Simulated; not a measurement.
# Response to strain in KTaO3

Base system: KTaO₃ in the cubic perovskite structure (space group Pm-3m, No. 221; a = 3.9853 Å). Axes: x, y, z lie along the cube axes.

Strains are applied to the cell. Symmetry holds all atoms on their centrosymmetric sites, so polar (ferroelectric) displacements and octahedral tilts, which strain can favour, are excluded; under biaxial strain the out-of-plane vector relaxes too; under stress the whole cell relaxes.

All numbers come from DFT with PBEsol, PAW potentials and a 420 eV plane-wave cutoff, without spin-orbit coupling.

Notes on the quantities. energy relative to the base: free energy F.

```csv
variant,energy relative to the base,band gap,gap character
base,0 meV/atom,2.14 eV,"indirect, R → Γ"
"biaxial strain −2.97 %, plane normal [001], relaxed out of plane",___,___,"indirect, A → Γ"
"biaxial strain −0.72 %, plane normal [001], relaxed out of plane",+2.1 meV/atom,2.15 eV,"indirect, A → Γ"
"biaxial strain −1.77 %, plane normal [111], relaxed out of plane",+9.2 meV/atom,2.12 eV,"indirect, T → Γ"
isotropic strain +2.27 %,+34 meV/atom,1.99 eV,"indirect, R → Γ"
uniaxial strain ε_xx = +5.34 %,+42 meV/atom,1.96 eV,"indirect, A → Γ"
"uniaxial stress, 1 GPa tension along x",+0.1 meV/atom,2.13 eV,"indirect, A → Γ"
```

Question: Complete the table.

Answer: 
- biaxial strain −2.97 %, plane normal [001], relaxed out of plane, energy relative to the base: +39 meV/atom
- biaxial strain −2.97 %, plane normal [001], relaxed out of plane, band gap: 2.19 eV

With Ta present, leaving out spin-orbit coupling can change the band edges. Stability against such distortions was not tested. Labels are those of the standard path for the cell's own space group.
